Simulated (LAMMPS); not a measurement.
Film growth with the substrate temperature varied; first case: 160 C and 160 Si atoms arriving one at a time, 3 ps apart with 0.2 eV each, on 934 Å² of the (001) face of SiC (zinc blende) held at 400 K.

All values are model results, not measurements: classical MD, pair style gw, file SiC.gw (LAMMPS).

```tsv
T (K)	crystalline share	film	roughness	height	below the old surface
400	0	disordered	2.9 Å	6.2 Å	5 of 318
700	0.043	disordered	2.3 Å	4.8 Å	13 of 311
1000	0.044	disordered	1.2 Å	4.4 Å	18 of 312
1300	-	-	1.0 Å	3.4 Å	34 of 310
```

Caution: growth rates of MD are many orders above those of real deposition.

Caution: the face is polar, and the substrate ends in a carbon layer; a silicon-terminated one may behave differently.

Caution (row 400): nuclei are classical, which matters for such light atoms.
